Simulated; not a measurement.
Model: Si(100) 2x1 dimer surface, one row of 4 dimers, 5 layers, bottom layer H-capped and fixed, every top atom capped by H; cell 7.7 x 15.3 Å; two neighbouring H replaced by OH; about 5 Å thick over the host's atoms, 24 atoms held; the lower dihydride is canted and the layers over it are shifted sideways by a few tenths of an Å, alike in all states. These are PBE-D3(BJ) (plane waves to 420 eV, PAW) values and carry that method's errors. k mesh 2 x 1 x 1. The slab states were run without spin polarisation. Slab thickness, cell and mesh are as stated and are not converged limits. Barriers come from a climbing-image nudged elastic band between relaxed ends, or a saddle search from its top (force threshold 0.05 eV/Å), without zero-point or thermal terms. The ends were relaxed from one prepared geometry each.

Step: SiHCl3 exchanges a ligand with a surface O-H group and HCl forms.

Top of the path, atoms near the reaction:

```
atom    x (Å)   y (Å)   z (Å)
------  -----  ------  ------
Si(34)  4.045   8.295   7.512
O(62)   4.713   8.173   9.139
H(63)   5.320   7.405   9.686
Si(a0)  4.321   9.146  10.538
Cl(a1)  5.762   7.140  11.268
Cl(a2)  5.759  10.411  11.270
Cl(a3)  2.847   8.483  11.832
H(a4)   3.486  10.101   9.740
```

A partial Hessian moves only the atoms 34, 62, 63, a0, a1, a2, a3, a4; the rest stay at rest.

Task: What modes does it give at the top, and is this a first-order saddle within these atoms?

Result: 342i, 26, 27, 33, 69, 82, 122, 140, 141, 198, 211, 325, 354, 379, 431, 573, 596, 692, 782, 810, 870, 991, 1786, 2103 cm^-1. One clearly imaginary mode, so it is.

Task: At the start the same atoms give 14, 20, 33, 39, 67, 75, 126, 147, 166, 171, 224, 236, 316, 347, 376, 465, 558, 566, 749, 775, 784, 884, 2242, 3635 cm^-1. What is the zero-point correction to the barrier?

Result: Zero-point correction -0.08 eV, half the sum of the real modes at the top less that at the start, which turns the barrier of 0.77 eV into 0.69 eV.
